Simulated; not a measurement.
Migration of interstitial O, charge 0, in different hosts. Computed with PBE, PAW (plane waves to 420 eV).

Each figure is the lowest single hop between equivalent sites among the routes that converged and passed our checks, counted from the lowest site run. It need not be the barrier to long-range diffusion, and untried routes may lie lower. Climbing-image NEB, static nuclei, fixed cells, no finite-size correction; on the finer meshes named, energies are single points at the band's geometries. Saddle orders were checked for a part of the study's bands only and are not shown. All runs are without spin polarisation, so saddles where an O–O bond is stretched or broken may lie lower in a spin-polarised state. Spin-orbit coupling is left out.

| Host | Route | Hop (Å) | Neighbours at the saddle | Barrier (eV) | Cell |
|---|---|---|---|---|---|
| bcc Nb | O moves farthest | 1.65 | 4 Nb at 2.03 Å | 0.88 | 36 sites, 3×3×4 shifted |
| corundum | O moves farthest | 1.68 | Al at 1.79; O at 1.70, O at 1.87 Å | 1.06 | 120 sites, 2×2×2 shifted along c |
| rutile SnO2 | O moves farthest | 2.99 | 2 O at 2.04, 2 O at 2.18; 2 Sn at 2.00, Sn at 2.30 Å | 3.44 | 72 sites, 2×2×2 shifted |
| zinc-blende BP | O moves farthest | 1.11 | 2 B at 1.59; P at 1.64 Å | … | 64 sites, 3×3×3 shifted |
| monoclinic HfO2 | O moves farthest | 2.56 | 2 Hf at 2.19; 2 O at 1.88 Å | 0.64 | 96 sites, 2×2×2 shifted |

Q: Complete the blanks.

A: 
- zinc-blende BP, Barrier (eV): 2.28
